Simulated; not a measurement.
## How the equilibrium volume per atom of TaN (model structure, from the WC type, P-6m2, No. 187) moves with the method

No measured value is used here.

```
level (code)         value (Å³/atom)
-------------------  ---------------
PBE                   10.92
PBEsol                10.63
PBE-D3(BJ)            10.70
r²SCAN                  [?]
```

**Question.** What belongs in the gaps?

**Answer.** 
- r²SCAN, value (Å³/atom): 10.77

Density-functional levels without +SOC have no spin–orbit coupling. The program's density-functional and Hartree–Fock values are scalar-relativistic unless marked +SOC, with PAW data made under PBE.

A model structure was made by putting elements into a prototype or built by hand; it is no filed structure, need not be a known phase, and can be a saddle point held by its symmetry.
